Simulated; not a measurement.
GaN (P6_3mc), PBE with spin-orbit coupling, rigid bands: Condition of this run: uniaxial stress along c of 16 GPa (compression positive) (the target of the relaxation). band gap 1.98 eV, N_c = 2.11e18 cm⁻³ and N_v = 2.30e19 cm⁻³ at 300 K, conductivity masses along y (a = (3.22, 0.00, 0.00) Å; b = (-1.61, 2.79, 0.00) Å; c = (0.00, 0.00, 4.94) Å) of 0.197 mₑ (electrons) and 1.75 mₑ (holes). Take k_BT = 0.02585 eV.

Question: What built-in voltage has an abrupt junction with N_A = 1e17 and N_D = 1e17 cm⁻³, all dopants ionised?

Answer: V_bi = E_g/e − (k_BT/e) ln(N_c N_v/(N_A N_D)) = 1.98 − 0.02585 × 8.49 = 1.76 V. It follows the computed gap one for one.

Question: What thermal injection velocity √(2k_BT/πm) limits a ballistic channel along the direction named?

Answer: 1.21e7 cm/s for electrons and 4.07e6 cm/s for holes, a ratio of √(m_h/m_e) = 2.98, for dilute carriers.

Question: A film of it is 8 nm thick, with its normal along the direction named. Estimate the confinement energies in an infinite well.

Answer: ħ²π²/(2m t²) = 0.376 eV·nm²/(m/mₑ × t²) gives 29.8 meV for electrons and 3.36 meV for holes, so the gap would widen to about 2.01 eV. Finite barriers and nonparabolic bands lower this, and with several valleys or bands the heaviest mass along the normal sets the lowest level, not this average.

Rigid, parabolic bands with the computed gap; masses take one relaxation time for all states. Geometry: cell and atoms relaxed with PBEsol.
